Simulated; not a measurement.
Tetragonal perovskite PbTiO3, lattice parameter c

Reference value: 4.155 Å (measured, 0 K, extrapolated to 0 K; as tabulated in Zhang et al. (2017), arXiv:1702.04817).

Problem. Which of these levels comes closest to the reference?
(A) HSE06
(B) LDA
(C) PBE+SOC

Solution. B, LDA

```csv
level (code),value (Å),difference (%)
LDA,4.055,-2.41
PBE+SOC,4.796,+15.4
HSE06,4.684,+12.7
```

Of the ranked levels LDA (-2.41 %) comes nearest. Among them PBE+SOC (+15.4 %) misses by most. Of the ranked levels only LDA lands within 4 %.

The reference isn't brought to a static lattice, while the calculations are for one, so the differences are not the levels' errors alone.  Density-functional levels without +SOC have no spin–orbit coupling. PBE+SOC: the cell is over a tenth larger than the published one: the run kept the tetragonal P4mm phase, and PBE is known to stretch PbTiO3 far too much along c (supertetragonality). Cutoffs and k meshes differ between the levels. The program's density-functional and Hartree–Fock values are scalar-relativistic unless marked +SOC, with PAW data made under PBE.

Differences are worked out from the printed values.
